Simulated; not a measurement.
Candidates (primitive cells; geometry: cell and atoms relaxed with PBEsol):
A. Ba2PCl (R-3m), a = 7.9029 Å, b = 7.9029 Å, c = 7.9029 Å, α = 33.75°, β = 33.75°, γ = 33.75°
B. KLuS2 (R-3m), a = b = c = 7.581 Å, α = β = γ = 29.88°
C. RhCuO2 (R-3m), a = 5.9106 Å, b = 5.9106 Å, c = 5.9106 Å, α = 30.12°, β = 30.12°, γ = 30.12°

Q: Put the candidates in order of band gap, highest first, for PBEsol, rigid bands.

A: B (2.10 eV), A (1.04 eV), C (0.66 eV)

Spin-orbit coupling is left out.

Formula and space group known from diffraction (Crystallography Open Database), not checked to be the room-temperature form: Ba2PCl (R-3m), KLuS2 (R-3m), RhCuO2 (R-3m).
